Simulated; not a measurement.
The reference is BeS in the zinc blende structure (space group F-43m, No. 216).

```
BeS
1.0
    0.00000     2.41904     2.41904
    2.41904     0.00000     2.41904
    2.41904     2.41904     0.00000
Be S
1 1
Cartesian
  0.00000   0.00000   0.00000
  1.20952   1.20952   1.20952
```

Cartesian axes are those of the cell as printed.

Calculations: PBEsol (PAW; 420 eV plane waves; no spin-orbit coupling).

Strains are applied to the cell and any free atomic positions relax; under biaxial strain the out-of-plane vector relaxes too.

One change was made to it. Results:

```csv
quantity,base,after
band gap,2.91 eV,2.68 eV
shortest interatomic distance,2.095 Å,2.060 Å
```

Q: Which of these changes matches the shifts?
(A) biaxial strain −0.42 %, plane normal [111], relaxed out of plane
(B) biaxial strain −1.67 %, plane normal [111], relaxed out of plane
(C) biaxial strain −2.50 %, plane normal [111], relaxed out of plane
(D) biaxial strain +2.50 %, plane normal [111], relaxed out of plane
(E) biaxial strain +1.25 %, plane normal [111], relaxed out of plane

A: C, biaxial strain −2.50 %, plane normal [111], relaxed out of plane. For comparison, the band gap in the other runs: biaxial strain +2.50 %, plane normal [111], relaxed out of plane gives 2.82 eV; biaxial strain −1.67 %, plane normal [111], relaxed out of plane gives 2.77 eV; biaxial strain +1.25 %, plane normal [111], relaxed out of plane gives 2.86 eV; biaxial strain −0.42 %, plane normal [111], relaxed out of plane gives 2.88 eV.

No phonon test of stability was made.
